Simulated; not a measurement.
ZnSe under load (space group Imm2): band-edge transport data

Given:

```yaml
crystal:
  lattice:
    - [0.01810, 2.83513, 2.79493]
    - [2.83513, 0.01810, 2.79493]
    - [2.85323, 2.85323, 0.00000]
  atoms:
    - { symbol: Zn, position: [0.99888, 0.99888, 0.00112] }
    - { symbol: Se, position: [0.75112, 0.75112, 0.74888] }
```

The numbers are results of PBEsol with spin-orbit coupling, rigid bands (plane waves, PAW), not measurements. Condition of this run: uniaxial stress along [110] of -1 GPa (compression positive) (the target of the relaxation). Cell: cell and atoms relaxed with PBEsol, then loaded as said.

```yaml
band_gap: 1.06 eV
electron conductivity mass (300 K, dilute): 0.099 mₑ
hole conductivity mass (300 K, dilute): 0.64 (x), 0.64 (y), 0.60 (z) mₑ
effective density of states N_c (300 K): 7.5e17 cm⁻³
effective density of states N_v (300 K): 1.2e19 cm⁻³
density_of_states_mass_electrons: 0.096 mₑ
density_of_states_mass_holes: 0.62 mₑ
Seebeck coefficient, n-type 1e19 cm⁻³, 300 K: -64 μV/K
Seebeck coefficient, p-type 1e19 cm⁻³, 300 K: 280 μV/K
```

The hole masses come from the diagonal components of the conductivity along the cubic axes x, y, z. Under this load x and y are not principal axes: the hole conductivity has a large negative xy component, so holes are much heavier along [110] than across it in the xy plane, an anisotropy that the three listed values do not show.

Rigid bands; masses and Seebeck coefficients take one relaxation time τ for all states and one kind of carrier; polarons and phonon drag are left out.
